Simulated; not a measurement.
**Short convergence ladders for PbO (P4mm, 4 atoms in the cell)**

```yaml
crystal:
  lattice:
    - [3.99194, 0.00000, 0.00000]
    - [0.00000, 3.99194, 0.00000]
    - [0.00000, 0.00000, 5.03506]
  atoms:
    - { symbol: Pb, position: [0.50000, 0.00000, 0.77493] }
    - { symbol: Pb, position: [0.00000, 0.50000, 0.23500] }
    - { symbol: O, position: [0.50000, 0.50000, 0.00000] }
    - { symbol: O, position: [0.00000, 0.00000, 0.00000] }
```

Base method: PBE, PAW files (plane waves).

Base settings: basis.ecutwfc = 420 eV; kpoints.mp_grid.grid = 6 6 5; hamiltonian.xc = pbe; hamiltonian.pseudopotentials = {kind: paw} (the program's default PAW files); scf.occupations.method = fermi_dirac; scf.occupations.width = 0.02 eV.

The count of work is k-points × plane waves × bands × iterations; it is no time. 

**The cutoff for other potential files**

Level: DFT, PBE, plane waves, harder PAW files (source: dft).

In this ladder: hamiltonian.pseudopotentials = {kind: paw, source: dft}.

The second cell is the first with its lattice scaled by 0.98.

The mesh stays at the base's, so the ladder's end is converged at best in this setting alone.

The first pressure column holds the program's estimate of the finite-basis (Pulay) stress, which hides part of the cutoff error; the other is without it.

Only quantities that move along the ladder and can be compared are tabulated.

```csv
basis.ecutwfc,free energy less the last step's (meV/atom),energy of the compressed cell less the first (meV/atom),pressure (GPa),pressure without the Pulay estimate (GPa),largest difference of a force vector from the last step's (eV/Å),count of work / last
420 eV,1007.88,59.75,4.92,-28.31,0.022,0.096
510 eV,268.33,62.59,5.52,-5.53,0.012,0.13
650 eV,27.75,61.41,5.27,3.58,0.001,0.19
790 eV,1.67,61.65,5.30,5.15,0.000,0.28
930 eV,0.36,61.64,5.30,5.30,0.000,0.35
1115 eV,0.22,61.64,5.30,5.30,0.000,0.46
1395 eV,0.13,61.64,5.30,5.30,0.000,0.65
1860 eV,0.00,61.63,5.30,5.30,0.000,1.0
```

Coarsest basis.ecutwfc that holds the pressure within 0.1 GPa of the last step, with all finer ones: 650 eV, at 0.19 of the last step's count of work; the step before is off by 0.22 GPa.

Coarsest basis.ecutwfc that holds the pressure without the Pulay estimate within 0.5 GPa of the last step, with all finer ones: 790 eV, at 0.28 of the last step's count of work; the step before is off by 1.7 GPa.

Coarsest basis.ecutwfc that holds the free energy within 1 meV/atom of the last step, with all finer ones: 930 eV, at 0.35 of the last step's count of work; the step before is off by 1.7 meV/atom.

The energy difference between the two cells stays within 1 meV/atom of the last step's from 510 eV on, the total only from 930 eV on: much of the error is common to both cells and cancels.

At the lowest cutoff the pressure without the Pulay estimate lies 33.6 GPa under the last step's, the usual sign of Pulay stress in an incomplete plane-wave basis.

**The density cutoff**

The second cell is the first with its lattice scaled by 0.98.

The mesh stays at the base's, so the ladder's end is converged at best in this setting alone.

Only quantities that move along the ladder and can be compared are tabulated.

```csv
basis.ecutrho_ratio,free energy less the last step's (meV/atom),energy of the compressed cell less the first (meV/atom),pressure (GPa)
2,-2.51,61.77,5.52
3,0.05,61.19,5.24
4,0.01,61.18,5.25
5,0.01,61.18,5.25
6,0.00,61.18,5.25
8,0.00,61.18,5.25
10,0.00,61.18,5.25
12,0.00,61.18,5.25
16,0.00,61.18,5.25
```

Coarsest basis.ecutrho_ratio that holds the pressure within 0.2 GPa of the last step, with all finer ones: 3; the step before is off by 0.28 GPa.

Coarsest basis.ecutrho_ratio that holds the free energy within 2 meV/atom of the last step, with all finer ones: 3; the step before is off by 2.5 meV/atom.

Coarsest basis.ecutrho_ratio that holds the energy of the compressed cell less the first within 0.5 meV/atom of the last step, with all finer ones: 3; the step before is off by 0.59 meV/atom.

The energy difference between the two cells stays within 1 meV/atom of the last step's from 2 on, the total only from 3 on: much of the error is common to both cells and cancels.

On the base run: the starting cell has typed, rounded lattice constants, without a prior relaxation at this level. Its lattice was rescaled by up to half a per cent. One atom was moved a little off its site on purpose. In the base run, with a pressure of about 5 GPa the cell is away from its equilibrium volume at this level.

Keys are those of the program.
